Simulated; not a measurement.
A series of runs on K (Im-3m, 1 atom in the cell)

```
K
1.0
   -2.68084     2.68084     2.68084
    2.68084    -2.68084     2.68084
    2.68084     2.68084    -2.68084
K
1
Direct
  0.00000   0.00000   0.00000
```

Base run A: PBE, self-consistent single point.

Its settings: basis.ecutwfc = 420 eV; kpoints.mp_grid.grid = 12 12 12; hamiltonian.xc = pbe; hamiltonian.pseudopotentials = {kind: paw} (the program's default PAW files); scf.occupations.method = fermi_dirac; scf.occupations.width = 0.1 eV.

The starting cell comes from a database of computed structures (which also holds hypothetical and non-ambient phases and stackings), without a prior relaxation at this level. Its lattice was rescaled by a random factor within 2.5 % of one. The program's pressure includes its estimate of the finite-basis (Pulay) stress.

Runs:
- B: hamiltonian.xc: pbe → lda [LDA (PW92)]
- C: hamiltonian.xc: pbe → pbesol [PBEsol]
- D: hamiltonian.xc: pbe → rpbe [RPBE]
- E: hamiltonian.xc: pbe → revpbe [revPBE]
- F: hamiltonian.xc: pbe → blyp [BLYP]
- G: basis.ecutwfc: 420 eV → 500 eV; hamiltonian.xc: pbe → r2scan [r2SCAN]

What does run G change against A?

The pressure goes from -0.13 to -0.02 GPa.

What does run E change against A?

The pressure goes from -0.13 to 0.12 GPa.

What does run B change against A?

The pressure goes from -0.13 to -0.57 GPa.

```csv
run,pressure (GPa)
A,-0.13
B,-0.57
C,-0.25
D,0.15
E,0.12
F,-0.05
G,-0.02
```

Keys are those of the program.
